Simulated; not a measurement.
What tensor shear ε_xy = +2.00 % does to KTaO3

Take KTaO3 in the cubic perovskite structure (space group Pm-3m, No. 221; a = 3.985 Å) as the base. Axes: x, y, z lie along the cube axes.

It is then changed as follows: tensor shear ε_xy = +2.00 % (engineering shear γ = 0.0400), atoms relaxed at fixed cell.

Calculations: PBEsol, no spin-orbit coupling. Settings: 8×8×8 k-points, 0.05 eV Fermi–Dirac smearing.

- Volume per atom = 12.65 Å³ (base 12.66 Å³)
- Space group = Cmmm (No. 65) (base Pm-3m (No. 221))
- Shortest interatomic distance = 1.993 Å (base 1.993 Å)
- Energy relative to the base (free energy F) = +6.3 meV/atom
- Band gap = 2.05 eV (base 2.14 eV)
- Gap character = indirect, T → Γ
- Smallest direct gap = 2.58 eV (base 2.75 eV)
- Stress (xx, yy, zz, yz, xz, xy; compression positive) = (0.07, 0.07, 0.04, 0.00, 0.00, -4.00) GPa

Final structure:

```
KTaO3
1.0
    3.98530     0.07971     0.00000
    0.07971     3.98530     0.00000
    0.00000     0.00000     3.98530
K Ta O
1 1 3
Direct
  0.00000   0.00000   0.00000
  0.50000   0.50000   0.50000
  0.50000   0.00000   0.50000
  0.00000   0.50000   0.50000
  0.50000   0.50000   0.00000
```

Spin-orbit coupling, missing from the scalar runs, can matter with Ta. The cells carry an imposed strain or load. No phonon test of stability was made. Labels are those of the standard path for the cell's own space group.
